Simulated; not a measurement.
**Species added to surfaces of TiN (rock salt)**

Each row is the slab with the species less the slab without it and the free species; negative binds. Values in eV.

All numbers come from an electronic-structure code, plane waves with PAW, the program's default PAW set, cutoff 420 eV, 500 eV for r2SCAN. The structures are at rest with PBE, within the held lattices; other levels are single points on them. Neutral cells; Fermi-Dirac smearing of at most 0.05 eV in the solids, energies taken to zero width. The lattices are those relaxed with PBE, so at other levels the solids can be strained, which adds to the spread. Larger cells are relaxed from a start prepared with the learned potential CHGNet, on a coarser mesh till forces fall under 0.03 eV/Å, which some starts already meet. A dispersion term (D3(BJ), or D4 for r2SCAN) was computed beside these levels and is taken off wherever the name lacks it. The PAW files were made for PBE and serve at the other functionals too. Space groups of crystals are read within 0.01 Å. Nuclei at rest; no vibrational terms. Cells are local rest points, mostly with their start's symmetry. Spin states are those reached from the starting moments, not proven ground states. Values are for these cell sizes. For some rows a cell is symmetric and got no random move, so less symmetric positions weren't tried.

```
system                                                                                                         PBE  r2SCAN  PBEsol  RPBE   LDA
------------------------------------------------------------------------------------------------------------  ----  ------  ------  ----  ----
H on TiN(100), 9 Å² cell of 2 atoms a plane, bound to 1 N, above the top plane (from H2)                      0.79    0.90    0.67  0.91  0.52
N on TiN(100), 36 Å² cell of 8 atoms a plane, bound to 1 N, above the top plane (from N2)                     1.42    1.32    1.21  1.63  0.99
N on TiN(100), 9 Å² cell of 2 atoms a plane, bound to 1 N, above the top plane (from N2)                      1.78    1.65    1.53  2.03     …
N on TiN(100), 36 Å² cell of 8 atoms a plane, bound to 1 Ti, above the top plane (from N2); parallel moments  2.23    2.02    2.43  2.18  2.47
```

Q: Some entries are withheld; supply them.

A: 
- N on TiN(100), 9 Å² cell of 2 atoms a plane, bound to 1 N, above the top plane (from N2), LDA: 1.26
